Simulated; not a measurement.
## C on the 1x1 (111) surface of fcc Pt, one in a 2x2 cell, started at the site 'hollow Pt-Pt-Pt over Pt at depth 4.6 Å'

Computed with PBE (plane waves to 420 eV, PAW).

Slab: 17 atoms, 6.9 Å thick at the start under the adsorbate (thin: gaps and levels are the slab's own); k 6x6x1, smearing 0.1 eV, dipole-corrected; 8 atoms held, the rest relaxed; symmetry of the start imposed; no spin, no spin-orbit, no U, no dispersion correction. At the end it is bonded to 3 Pt. In PBE it is, or lies within 0.03 eV of, the lowest of the starts that converged.

| Quantity | Result |
|---|---|
| adsorption energy against an atom of graphite | 0.81 eV |
| work function of the top face | 5.67 eV |
| change of the work function | -0.008 eV |
| change of the step from the bottom to the top vacuum level, against the clean slab | 0.002 eV |
| energy released by relaxation | 1.20 eV |
| height of the binding atom over the mean of the host atoms within 0.3 Å of the top one | 0.956 Å |
| nearest host atoms of the binding atom | Pt at 1.91 Å, Pt at 1.91 Å, Pt at 1.91 Å |
| largest move of a host atom | 0.16 Å |

A negative adsorption energy means that the adsorbate is more stable on the surface than in its reference.
